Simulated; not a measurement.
Start of a relaxation of Ag-slab on CaF2(111)-slab (a run towards one local minimum of the spacing) (with F of the lower layer towards Ag of the upper; layers strained to one cell):

```
CELL_PARAMETERS angstrom
      7.52670     0.00000     0.00000
     -3.76335     6.51832     0.00000
      0.00000     0.00000    35.13000
ATOMIC_POSITIONS crystal
  F  0.00000 0.00000 0.25619
  F  0.00000 0.50000 0.25619
  F  0.50000 0.00000 0.25619
  F  0.50000 0.50000 0.25619
  Ca 0.16667 0.33333 0.27863
  Ca 0.16667 0.83333 0.27863
  Ca 0.66667 0.33333 0.27863
  Ca 0.66667 0.83333 0.27863
  F  0.33333 0.16667 0.30106
  F  0.33333 0.66667 0.30106
  F  0.83333 0.16667 0.30106
  F  0.83333 0.66667 0.30106
  F  0.16667 0.33333 0.34592
  F  0.16667 0.83333 0.34592
  F  0.66667 0.33333 0.34592
  F  0.66667 0.83333 0.34592
  Ca 0.33333 0.16667 0.36836
  Ca 0.33333 0.66667 0.36836
  Ca 0.83333 0.16667 0.36836
  Ca 0.83333 0.66667 0.36836
  F  0.00000 0.00000 0.39079
  F  0.00000 0.50000 0.39079
  F  0.50000 0.00000 0.39079
  F  0.50000 0.50000 0.39079
  F  0.33333 0.16667 0.43566
  F  0.33333 0.66667 0.43566
  F  0.83333 0.16667 0.43566
  F  0.83333 0.66667 0.43566
  Ca 0.00000 0.00000 0.45809
  Ca 0.00000 0.50000 0.45809
  Ca 0.50000 0.00000 0.45809
  Ca 0.50000 0.50000 0.45809
  F  0.16667 0.33333 0.48052
  F  0.16667 0.83333 0.48052
  F  0.66667 0.33333 0.48052
  F  0.66667 0.83333 0.48052
  Ag 0.19048 0.23810 0.54315
  Ag 0.33333 0.66667 0.54315
  Ag 0.47619 0.09524 0.54315
  Ag 0.61905 0.52381 0.54315
  Ag 0.76191 0.95238 0.54315
  Ag 0.90476 0.38095 0.54315
  Ag 0.04762 0.80952 0.54315
  Ag 0.38095 0.47619 0.61004
  Ag 0.52381 0.90476 0.61004
  Ag 0.66667 0.33333 0.61004
  Ag 0.80952 0.76191 0.61004
  Ag 0.95238 0.19048 0.61004
  Ag 0.09524 0.61905 0.61004
  Ag 0.23809 0.04762 0.61004
  Ag 0.42857 0.28571 0.67693
  Ag 0.57143 0.71429 0.67693
  Ag 0.71429 0.14286 0.67693
  Ag 0.85714 0.57143 0.67693
  Ag 0.00000 0.00000 0.67693
  Ag 0.14286 0.42857 0.67693
  Ag 0.28571 0.85714 0.67693
  Ag 0.19048 0.23810 0.74382
  Ag 0.33333 0.66667 0.74382
  Ag 0.47619 0.09524 0.74382
  Ag 0.61905 0.52381 0.74382
  Ag 0.76191 0.95238 0.74382
  Ag 0.90476 0.38095 0.74382
  Ag 0.04762 0.80952 0.74382
```

Calculation: PBE+D3(BJ) (plane waves to 420 eV, PAW). No spin–orbit coupling. Its k-point mesh 5×5×1, Fermi–Dirac width 0.05 eV. A dipole correction is on.

Held fixed: the whole cell; x and y of atoms 51, 52, 53, 54, 55, 56, 57, 58, 59, 60, 61, 62, 63, 64 are held; free forces relaxed under 0.02 eV/Å.

### Question
What does it relax into, and how much energy is released?

### Answer
The energy falls by 1.143 eV, and the end has space group P3, which the start had and the run cannot lower; the largest move of an atom within the cell is 0.498 Å (F2).

```
CELL_PARAMETERS angstrom
      7.52670     0.00000     0.00000
     -3.76335     6.51832     0.00000
      0.00000     0.00000    35.13000
ATOMIC_POSITIONS crystal
  F  0.00000 0.00000 0.24203
  F  0.00002 0.50001 0.24201
  F  0.49999 0.99998 0.24201
  F  0.49999 0.50001 0.24201
  Ca 0.16668 0.33335 0.26681
  Ca 0.16667 0.83332 0.26681
  Ca 0.66667 0.33333 0.26679
  Ca 0.66665 0.83333 0.26681
  F  0.33337 0.16669 0.29073
  F  0.33333 0.66667 0.29075
  F  0.83331 0.16669 0.29073
  F  0.83331 0.66663 0.29073
  F  0.16668 0.33338 0.33548
  F  0.16670 0.83332 0.33548
  F  0.66667 0.33333 0.33549
  F  0.66662 0.83330 0.33548
  Ca 0.33335 0.16664 0.35935
  Ca 0.33333 0.66667 0.35939
  Ca 0.83336 0.16671 0.35935
  Ca 0.83329 0.66665 0.35935
  F  0.00000 0.00000 0.38312
  F  0.00002 0.50010 0.38321
  F  0.50008 0.99998 0.38321
  F  0.49990 0.49992 0.38321
  F  0.33325 0.16645 0.42779
  F  0.33333 0.66667 0.42794
  F  0.83355 0.16680 0.42779
  F  0.83320 0.66675 0.42779
  Ca 0.00000 0.00000 0.45159
  Ca 0.99979 0.49995 0.45170
  Ca 0.50016 0.00021 0.45170
  Ca 0.50005 0.49984 0.45170
  F  0.16694 0.33261 0.47549
  F  0.16567 0.83306 0.47549
  F  0.66667 0.33333 0.47536
  F  0.66739 0.83433 0.47549
  Ag 0.19057 0.23861 0.55303
  Ag 0.33333 0.66667 0.55376
  Ag 0.47627 0.09581 0.55425
  Ag 0.61954 0.52373 0.55425
  Ag 0.76139 0.95196 0.55303
  Ag 0.90419 0.38046 0.55425
  Ag 0.04804 0.80943 0.55303
  Ag 0.38060 0.47587 0.62158
  Ag 0.52413 0.90473 0.62158
  Ag 0.66667 0.33333 0.62214
  Ag 0.81027 0.76229 0.62144
  Ag 0.95201 0.18973 0.62144
  Ag 0.09527 0.61940 0.62158
  Ag 0.23771 0.04799 0.62144
  Ag 0.42857 0.28571 0.68895
  Ag 0.57143 0.71429 0.68874
  Ag 0.71429 0.14286 0.68895
  Ag 0.85714 0.57143 0.68895
  Ag 0.00000 0.00000 0.68882
  Ag 0.14286 0.42857 0.68874
  Ag 0.28571 0.85714 0.68874
  Ag 0.19048 0.23810 0.75709
  Ag 0.33333 0.66667 0.75695
  Ag 0.47619 0.09524 0.75712
  Ag 0.61905 0.52381 0.75712
  Ag 0.76190 0.95238 0.75709
  Ag 0.90476 0.38095 0.75712
  Ag 0.04762 0.80952 0.75709
```
